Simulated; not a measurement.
Here is the system:

```yaml
crystal:
  lattice:
    - [2.87642, 0.00000, 0.00000]
    - [0.00000, 2.87642, 0.00000]
    - [0.00000, 0.00000, 19.06787]
  atoms:
    - { symbol: F, position: [0.25000, 0.75000, 0.39221] }
    - { symbol: Li, position: [0.75000, 0.25000, 0.39571] }
    - { symbol: F, position: [0.75000, 0.25000, 0.50000] }
    - { symbol: Li, position: [0.25000, 0.75000, 0.50000] }
    - { symbol: F, position: [0.25000, 0.75000, 0.60779] }
    - { symbol: Li, position: [0.75000, 0.25000, 0.60429] }
```

No spin polarisation.

All numbers come from PBE/PAW, spin-orbit coupling left out. Γ-centred 11×11×1 mesh, Fermi–Dirac width 0.05 eV. The cell is a slab with vacuum along z.

### Question
Predict the gap character, band gap and smallest direct gap.

### Answer
* **Gap character**: indirect, X → Γ
* **Band gap**: 6.80 eV
* **Smallest direct gap**: 6.90 eV

No phonon test of stability was made. The cell was made from LiF in the rock salt structure (space group Fm-3m, No. 225) by this change: a free-standing slab of 3 layers (6 atoms, 2 a layer) is cut normal to the z axis, with 15 Å of vacuum and the in-plane cell held at bulk.
